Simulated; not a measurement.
Partial pair distribution functions of a relaxed model of amorphous hafnia (Hf18O35), broadened by 0.06 Å; density 9.74 g/cm³. The numbers are results of PBE, scalar-relativistic without spin-orbit coupling (plane waves to 420 eV, PAW), not measurements. The usual formal charges leave 2 electrons over, so the level spacing at the Fermi energy parts defect or band states and needn't be the band gap.

Preparation: random packing, a CHGNet melt and quench, and a DFT relaxation. O atoms were pushed apart under 1.9 Å during the dynamics, to hinder bonds among them. The hot cell started wider than the set density and was brought back towards it in steps. It is the lowest in DFT energy of 4 quenches. It is a model cell: composition and starting density were chosen by hand, and all elements were melted together. No dispersion term was used. A short ab initio anneal came between quench and relaxation. Its density started from a set value of 9.32 and ended at 9.74 g/cm³. The quench (nominally 120 K/ps over its main leg) was far faster than any real one, so the model tends to hold more defects than a real film. Values belong to this one cell and scatter from quench to quench. Volume and shape were free in the relaxation.

```csv
r (Å),g Hf-O,g Hf-Hf,g O-O
1.80,0.00,0.00,0.00
1.90,0.37,0.00,0.00
2.00,3.59,0.00,0.00
2.10,7.23,0.00,0.00
2.20,5.63,0.00,0.00
2.30,2.79,0.00,0.09
2.40,0.86,0.00,0.65
2.50,0.25,0.00,1.82
2.60,0.08,0.00,2.39
2.70,0.00,0.00,2.56
2.80,0.02,0.00,2.27
2.90,0.13,0.00,1.92
3.00,0.22,0.05,1.85
3.10,0.18,0.46,1.37
3.20,0.32,0.87,1.13
3.30,0.40,2.06,0.79
3.40,0.39,4.23,0.71
3.50,0.50,3.88,0.84
3.60,0.67,2.65,0.76
3.70,0.87,2.47,0.57
3.80,1.06,2.37,0.73
3.90,1.27,1.69,0.95
4.00,1.34,1.36,1.19
4.10,1.31,0.66,0.98
4.20,1.26,0.65,0.91
```

Within 2.66 Å each Hf has 6.61 O neighbours on average.
